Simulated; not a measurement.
Where the default PAW files enter, the runs use the earlier of the program's two default sets.

**Evanescent states of Bi2Te3 (R-3m, 5 atoms a cell, 33.7 Å³ an atom, 2 GPa at this level) along the normal of (101)**

Level of theory: r2SCAN (plane waves, PAW).

The gap is the functional's own. No spin-orbit coupling. Mid-gap values are interpolated on the energy grid.

Energies count from the valence-band top; κ is the least over a 8×4 mesh across the current.

| E (eV) | κ (1/Å) | where |
|---|---|---|
| 0.03 | 0.018 | Γ |
| 0.07 | 0.030 | Γ |
| 0.12 | 0.036 | Γ |
| 0.17 | 0.040 | Γ |
| 0.23 | 0.043 | Γ |
| 0.28 | 0.044 | Γ |
| 0.33 | 0.043 | Γ |
| 0.38 | 0.041 | Γ |
| 0.42 | 0.035 | Γ |
| 0.47 | 0.016 | Γ |

Question: How thick must the barrier be to attenuate the transmission by 10^6 when the electrodes' Fermi level lies at 0.38 eV, and what attenuation does that film give at 0.28 eV?

Answer: d = 6 ln 10 / (2 × 0.041) = 168.5 Å. At 0.28 eV it gives 6 × 0.044/0.041 = 6.4 decades.
